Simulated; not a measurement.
# BN (rhombohedral layered r-BN, R3m, No. 160; start mp-13150): band gap by level of theory

No measured value is used here.

Problem. Put these levels in order of the band gap that they give for BN (rhombohedral layered r-BN, R3m, No. 160; start mp-13150), smallest first: HSE06, LDA, PBE0, r²SCAN.

Solution. LDA (3.98 eV), r²SCAN (4.67 eV), HSE06 (5.43 eV), PBE0 (6.17 eV)

Computed values are for a static lattice.  Values are at the PBE-D3(BJ) cell. Cutoffs and k meshes differ between the levels. The program's density-functional and Hartree–Fock values are scalar-relativistic unless marked +SOC, with PAW data made under PBE.

A start named mp-… is a Materials Project structure.
